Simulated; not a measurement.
# What biaxial strain +1.67 %, plane normal [111], relaxed out of plane does to BAs

Take BAs in the zinc blende structure (space group F-43m, No. 216; a = 4.809 Å) as the base. Axes: x, y, z lie along the cube axes.

One thing is altered: biaxial strain +1.67 %, plane normal [111], relaxed out of plane (Cartesian); in-plane vectors clamped, the third vector and the atoms free.

All numbers come from PBE/PAW, scalar-relativistic without spin-orbit coupling. k-mesh 12×12×12 (Γ-centred); smearing 0.05 eV (Fermi–Dirac).

The volume per atom increases by 0.42 Å³ to 14.32 Å³ and the energy goes up by 8.2 meV/atom. The band gap shrinks by 0.07 eV to 1.14 eV and the gap character is indirect, Γ → F–Γ (18 % along). The smallest direct gap falls by 0.22 eV (3.26 eV → 3.04 eV) and the hole mass comes out as 0.12 mₑ out of plane, 0.50 mₑ in plane (at Γ). The valence-band top at Γ (three highest levels, from the VBM) becomes 0.00, -0.12, -0.12 eV (base: 0.00, 0.00, 0.00 eV) and the valley order (the lowest conduction-band minima on the path, energy above the VBM, named in the base's zone) changes from a point along ⟨100⟩, about 1.1 Å⁻¹ from Γ 1.21 eV; L along ⟨111⟩ 2.57 eV to a point along [001], about 1.1 Å⁻¹ from Γ 1.14 eV; L along [111] 2.07 eV; L along [1-1-1] 2.40 eV. The out-of-plane strain is -0.34 % and the ratio −ε⊥/ε∥ comes out as 0.21. The mean in-plane stress (compression positive) comes out as -5.4 GPa.

Final structure (turned so that z lies along the plane normal):

```xyz
2
Lattice="3.4575 0.0000 0.0000 1.7287 2.9942 0.0000 1.7287 -0.9981 2.7671" Properties=species:S:1:pos:R:3 pbc="T T T"
B      0.0000     0.0000    -0.0044
As     3.4575     0.0000     2.0797
```

Masses are band curvatures over ±0.01 Å⁻¹ around the edge. Stability against distortions was not tested. k-point labels follow each cell's own Brillouin zone.
